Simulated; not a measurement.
How far PBE and r2SCAN part for NiSi2, tensor shear ε_xz = +1.60 %

Take NiSi2 (space group Fm-3m, No. 225; a = 5.445 Å; not spin-polarised; relaxed with 0.1 eV smearing) as the base. Axes: x, y, z lie along the cube axes.

(Cell as relaxed with PBE.)

Levels (PAW, earlier PAW set): PBE (420 eV, spin-orbit coupling left out); r2SCAN (500 eV, no spin-orbit coupling).

Each level relaxes its own structure.

| base | PBE | r2SCAN |
|---|---|---|
| volume per atom | 13.46 Å³ | 13.04 Å³ |
| lattice parameter a | 5.445 Å | 5.389 Å |
| band gap | zero | zero |

Now apply this change: a pure shear with ε_xz = ε_zx = 0.0160; the atoms relax in the strained cell.

```json
[
 {"quantity": "stress (xx, yy, zz, yz, xz, xy; compression positive)", "PBE": "(0.2, 0.0, 0.2, 0.0, -2.3, 0.0) GPa", "r2SCAN": "(0.2, -0.1, 0.2, 0.0, -2.9, 0.0) GPa"},
 {"quantity": "energy relative to the base (free energy F)", "PBE": "+3.2 meV/atom", "r2SCAN": "+3.8 meV/atom"},
 {"quantity": "shortest interatomic distance", "PBE": "2.346 Å", "r2SCAN": "2.321 Å"},
 {"quantity": "largest internal atomic displacement", "PBE": "0.022 Å", "r2SCAN": "0.021 Å"}
]
```

PBE's energy relative to the base lies 0.6 meV/atom below r2SCAN's; PBE's shortest interatomic distance lies 0.025 Å above r2SCAN's (1.1 %). Neither level is exact; r2SCAN is the comparison here, not a measurement.

No phonon test of stability was made. Starting moments died away, wholly or in part, for the base; another magnetic solution may exist. All final runs are without spin polarisation.
